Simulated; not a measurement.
An input (DFT with PBE, PAW potentials and a 420 eV plane-wave cutoff, no SOC):

Input:
```yaml
crystal:
  lattice:
    - [3.905723508, 0, 0]
    - [-1.952861754, 3.3824557781, 0]
    - [0, 0, 4.4487614648]
  atoms:
    - { symbol: Mg, position: [0.6666666667, 0.3333333333, 0.75] }
    - { symbol: Mg, position: [0.3333333333, 0.6666666667, 0.25] }
    - { symbol: C, position: [0.6666666667, 0.3333333333, 0.25] }
    - { symbol: C, position: [0.3333333333, 0.6666666667, 0.75] }
basis: { ecutwfc: 420, ecutrho_ratio: 4, xc_grid: 2, fft_grid_basis: typed }
kpoints: { mp_grid: { grid: [14, 14, 11] } }
hamiltonian:
  xc: pbe
  dispersion: none
  pseudopotentials: { kind: paw }
scf: { occupations: { method: fermi_dirac, width: 0.05 }, convergence: { dr2_threshold: 0.0000000004 } }
output: { forces: true, stress: true }
checkpoint: { write: state.ck, write_every: 1000 }
```

Q: Which set-up lines will the program print for symmetry, k-points, plane waves at Γ and bands?

A: Space group P63/mmc (ITA 194) with 24 operations, k-points 144 of 2156, 1155 plane waves at Γ, 18 bands.

This MgC cell is hypothetical: it was made by putting Mg in place of Si in P63mc SiC and relaxing, which raised the symmetry to P63/mmc. Its stability was not tested.
